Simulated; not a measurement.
Band structure of Ga2O3 (P1, 10 atoms in the cell).

```yaml
crystal:
  lattice:
    - [2.49870, 1.44263, 4.48355]
    - [-2.49870, 1.44263, 4.48355]
    - [0.00000, -2.88525, 4.48355]
  atoms:
    - { symbol: Ga, position: [0.85330, 0.85784, 0.82410] }
    - { symbol: Ga, position: [0.16244, 0.14985, 0.12559] }
    - { symbol: Ga, position: [0.65847, 0.64329, 0.65085] }
    - { symbol: Ga, position: [0.33803, 0.35387, 0.36303] }
    - { symbol: O, position: [0.76415, 0.42549, 0.07178] }
    - { symbol: O, position: [0.25375, 0.52953, 0.96047] }
    - { symbol: O, position: [0.03549, 0.78078, 0.45911] }
    - { symbol: O, position: [0.93982, 0.27055, 0.54174] }
    - { symbol: O, position: [0.46348, 0.03575, 0.73938] }
    - { symbol: O, position: [0.53107, 0.95305, 0.26394] }
```

Method of the run: LDA (PW92), PAW files made with PBE (plane waves).

Settings: basis.ecutwfc = 30.9 Ry; kpoints.mp_grid.grid = 4 4 4; hamiltonian.xc = lda; hamiltonian.pseudopotentials = {kind: paw} (the program's default PAW files); scf.occupations.method = fermi_dirac; scf.occupations.width = 0.0007 Ry; kpoints.band_path.path = [[0.0, 0.0, 0.0], [0.5, 0.0, 0.0], [0.5, 0.23568614, -0.23568614]]; kpoints.band_path.npoints = 10.

The starting cell comes from a database of computed structures (which also holds hypothetical and non-ambient phases and stackings), without a prior relaxation at this level. Its atoms were displaced at random from the sites of space group no. 167.

Problem. Predict the gap along the standard path and the places of the band edges.

Solution. The gap along the path is 2.48 eV, from a point between Γ and L to Γ; the smallest direct gap on it is 2.65 eV.

Levels in eV from the top of the valence band on the path, bands 41 to 48:
| point | 41 | 42 | 43 | 44 | 45 | 46 | 47 | 48 |
|---|---|---|---|---|---|---|---|---|
| Γ | -0.50 | -0.39 | -0.18 | -0.17 | 2.48 | 5.95 | 6.33 | 8.16 |
| L | -1.08 | -0.83 | -0.48 | -0.03 | 5.67 | 5.80 | 6.21 | 6.54 |
| B1 | -0.72 | -0.58 | -0.49 | -0.27 | 5.93 | 6.13 | 6.78 | 7.10 |

Keys are those of the program.
